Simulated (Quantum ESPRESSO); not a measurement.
## Worked example: self-consistent single point of LiHg (Pm-3m, 2 atoms in the cell) in Quantum ESPRESSO

Level of theory: LDA (PW92), PseudoDojo standard norm-conserving (LDA) pseudopotentials (plane waves; Quantum ESPRESSO).

Input:

```fortran
&control
 calculation = 'scf'
 prefix = 'LiHg'
 outdir = './tmp/'
 pseudo_dir = './'
 tprnfor = .true.
 tstress = .true.
/
&system
 ibrav = 0
 nat = 2
 ntyp = 2
 ecutwfc = 75
 occupations = 'smearing'
 smearing = 'gaussian'
 degauss = 0.0073499
/
&electrons
 conv_thr = 1.0e-11
/
ATOMIC_SPECIES
Li     6.9400  Li.upf
Hg   200.5920  Hg.upf
CELL_PARAMETERS angstrom
   3.2848230000     0.0000000000     0.0000000000
   0.0000000000     3.2848230000     0.0000000000
   0.0000000000     0.0000000000     3.2848230000
ATOMIC_POSITIONS crystal
Li    0.5000000000    0.5000000000    0.5000000000
Hg    0.0000000000    0.0000000000    0.0000000000
K_POINTS automatic
8 8 8  0 0 0
```

Log, with long lists cut:

```
     Message from routine setup:
     using ibrav=0 with symmetry is DISCOURAGED, use correct ibrav instead
     G-vector sticks info
     --------------------
     sticks:   dense  smooth     PW     G-vecs:    dense   smooth      PW
     Sum         925     925    277                20863    20863    3431

     bravais-lattice index     =            0
     lattice parameter (alat)  =       6.2074  a.u.
     unit-cell volume          =     239.1842 (a.u.)^3
     number of atoms/cell      =            2
     number of atomic types    =            2
     number of electrons       =        23.00
     number of Kohn-Sham states=           16
     kinetic-energy cutoff     =      75.0000  Ry
     charge density cutoff     =     300.0000  Ry
     scf convergence threshold =      1.0E-11
     mixing beta               =       0.7000
     number of iterations used =            8  plain     mixing
     Exchange-correlation= SLA  PW   NOGX NOGC
                           (   1   4   0   0   0   0   0)

     crystal axes: (cart. coord. in units of alat)
               a(1) = (   1.000000   0.000000   0.000000 )
               a(2) = (   0.000000   1.000000   0.000000 )
               a(3) = (   0.000000   0.000000   1.000000 )

     reciprocal axes: (cart. coord. in units 2 pi/alat)
               b(1) = (  1.000000  0.000000  0.000000 )
               b(2) = (  0.000000  1.000000  0.000000 )
               b(3) = (  0.000000  0.000000  1.000000 )

     ./Li.upf
     Pseudo is Norm-conserving, Zval =  3.0
     Using radial grid of 1944 points,  4 beta functions with:

     ./Hg.upf
     Pseudo is Norm-conserving + core correction, Zval = 20.0
     Using radial grid of 1232 points,  7 beta functions with:

     atomic species   valence    mass     pseudopotential
     Li                3.00     6.94000     Li( 1.00)
     Hg               20.00   200.59200     Hg( 1.00)

     48 Sym. Ops., with inversion, found

   Cartesian axes

     site n.     atom                  positions (alat units)
         1        Li     tau(   1) = (   0.5000000   0.5000000   0.5000000  )
         2        Hg     tau(   2) = (   0.0000000   0.0000000   0.0000000  )

     number of k points=    35  Gaussian smearing, width (Ry)=  0.0073
                       cart. coord. in units 2pi/alat
        k(    1) = (   0.0000000   0.0000000   0.0000000), wk =   0.0039062
        k(    2) = (   0.0000000   0.0000000   0.1250000), wk =   0.0234375
        k(    3) = (   0.0000000   0.0000000   0.2500000), wk =   0.0234375
   [... 32 lines left out ...]

     Dense  grid:    20863 G-vectors     FFT dimensions: (  36,  36,  36)

     Initial potential from superposition of free atoms

     starting charge      22.9953, renormalised to      23.0000

     Self-consistent Calculation

     iteration #  1     ecut=    75.00 Ry     beta= 0.70
     Davidson diagonalization with overlap
     ethr =  1.00E-02,  avg # of iterations =  4.5

     Threshold (ethr) on eigenvalues was too large:
     Diagonalizing with lowered threshold

     Davidson diagonalization with overlap
     ethr =  3.12E-04,  avg # of iterations =  1.1

     total energy              =    -347.70466980 Ry
     estimated scf accuracy    <       0.07517761 Ry

     iteration #  2     ecut=    75.00 Ry     beta= 0.70
     Davidson diagonalization with overlap
     ethr =  3.27E-04,  avg # of iterations =  2.2

     total energy              =    -347.72906487 Ry
     estimated scf accuracy    <       0.04563320 Ry

     iteration #  3     ecut=    75.00 Ry     beta= 0.70
     Davidson diagonalization with overlap
     ethr =  1.98E-04,  avg # of iterations =  2.0

     total energy              =    -347.73844310 Ry
     estimated scf accuracy    <       0.00004027 Ry

   [... 4 blocks of this kind left out ...]

     iteration #  8     ecut=    75.00 Ry     beta= 0.70
     Davidson diagonalization with overlap
     ethr =  1.22E-12,  avg # of iterations =  2.0

     total energy              =    -347.73847152 Ry
     estimated scf accuracy    <          1.4E-11 Ry

     iteration #  9     ecut=    75.00 Ry     beta= 0.70
     Davidson diagonalization with overlap
     ethr =  1.00E-13,  avg # of iterations =  2.0

     End of self-consistent calculation

          k = 0.0000 0.0000 0.0000 (  2601 PWs)   bands (ev):

  -104.7194 -52.8870 -52.8870 -52.8870 -34.3943   2.6332   3.0075   3.0075
     4.2137   4.2137   4.2137  15.9926  15.9926  15.9926  21.2866  21.2866

          k = 0.0000 0.0000 0.1250 (  2605 PWs)   bands (ev):

  -104.7194 -52.8891 -52.8869 -52.8869 -34.3938   2.7923   3.0255   3.1628
     4.1449   4.1449   4.2198  14.6136  16.3212  16.3212  21.2439  21.8213

   [... 33 blocks of this kind left out ...]

     the Fermi energy is    10.7766 ev

!    total energy              =    -347.73847152 Ry
     estimated scf accuracy    <          3.6E-13 Ry
     smearing contrib. (-TS)   =      -0.00060684 Ry
     internal energy E=F+TS    =    -347.73786469 Ry

     The total energy is F=E-TS. E is the sum of the following terms:
     one-electron contribution =    -179.69152479 Ry
     hartree contribution      =      92.50458366 Ry
     xc contribution           =     -58.10162447 Ry
     ewald contribution        =    -202.44929909 Ry

     convergence has been achieved in   9 iterations

     Forces acting on atoms (cartesian axes, Ry/au):

     atom    1 type  1   force =     0.00000000    0.00000000    0.00000000
     atom    2 type  2   force =     0.00000000    0.00000000    0.00000000

     Total force =     0.000000     Total SCF correction =     0.000000

          total   stress  (Ry/bohr**3)                   (kbar)     P=      -28.09
  -0.00019095   0.00000000   0.00000000          -28.09        0.00        0.00
   0.00000000  -0.00019095   0.00000000            0.00      -28.09        0.00
   0.00000000   0.00000000  -0.00019095            0.00        0.00      -28.09

   JOB DONE.
```

The run converged in 9 iterations.

The starting cell comes from a database of computed structures (which also holds hypothetical and non-ambient phases and stackings), without a prior relaxation at this level. Its lattice was rescaled by up to half a per cent.
